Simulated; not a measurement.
Substrate model: rutile SnO2(110), 1x3 cell, 3 trilayers, lowest trilayer fixed; cell 6.8 x 9.7 Å; three cation sites carry F and three O sites H, as after HF; about 9 Å thick over the host's atoms, 18 atoms held. Level of theory: PBE-D3(BJ) (plane waves to 420 eV, PAW). k mesh 2 x 2 x 1. The slab states were run without spin polarisation. No spin-orbit coupling. Slab thickness, cell and mesh are as stated and are not converged limits. Energies are static: no zero-point or thermal part. Each state was relaxed from one prepared geometry.

One SiH4 a cell is brought to rutile SnO2(110) with three F and three H. Relaxed result near the molecule:

```
atom     x (Å)  y (Å)   z (Å)
------  ------  -----  ------
O(18)   -0.096  3.230  10.446
O(21)    2.132  4.845   9.315
O(36)   -0.091  6.462  10.452
F(55)    4.058  3.227  11.065
F(56)    4.048  6.461  11.068
H(58)   -0.996  3.231  10.887
Si(a0)   1.272  3.882  13.296
H(a1)    1.861  4.834  12.315
H(a2)    1.586  2.479  12.909
H(a3)    1.817  4.167  14.655
H(a4)   -0.212  4.065  13.324
```

Question: What is the adsorption energy against the free SiH4 and the slab before, and how much of it is dispersion?

Answer: -0.23 eV (negative: bound); the D3 term gives -0.24 eV of it. Its closest contacts to the rest of the cell: H(a4)...H(58) 2.69 Å, H(a1)...F(55) 3.00 Å, H(a1)...F(56) 3.00 Å.
